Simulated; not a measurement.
HfO2 under a change: uniaxial strain ε_zz = +2.00 %

Consider HfO2 in the fluorite structure (space group Fm-3m, No. 225; a = 5.0976 Å). Axes: x, y, z lie along the cube axes.

The change: the cell is stretched by 2.00 % along z with no lateral relaxation, atoms relaxed at fixed cell.

All numbers come from PBE (PAW; 420 eV plane waves; no SOC). Settings: 11×11×11 k-points, 0.05 eV Fermi–Dirac smearing.

```tsv
quantity	base	changed	shift
volume per atom	11.04 Å³	11.26 Å³	+0.22 Å³
space group	Fm-3m (No. 225)	I4/mmm (No. 139)	–
shortest interatomic distance	2.207 Å	2.222 Å	+0.015 Å
energy relative to the base (free energy F)	0 meV/atom	+7.3 meV/atom	+7.3 meV/atom
pressure (mean of the normal stresses, compression positive)	0.0 kbar	-46.5 kbar	-46.5 kbar
band gap	3.75 eV	3.61 eV	-0.14 eV
gap character	–	direct at X	–
electron mass	1.2 mₑ along k, 0.74 mₑ across (at X)	0.46 mₑ along z, 1.2 mₑ across (at Γ)	–
stress (xx, yy, zz, yz, xz, xy; compression positive)	–	(-1.74, -1.74, -10.47, 0.00, 0.00, 0.00) GPa	–
```

With Hf present, leaving out spin-orbit coupling can change the band edges. Effective masses come from finite differences of ±0.01 Å⁻¹. Along k means along the line from Γ to the band edge. No phonon test of stability was made. This is not the structure that HfO2 has at room temperature and ambient pressure. k-point labels follow each cell's own Brillouin zone.
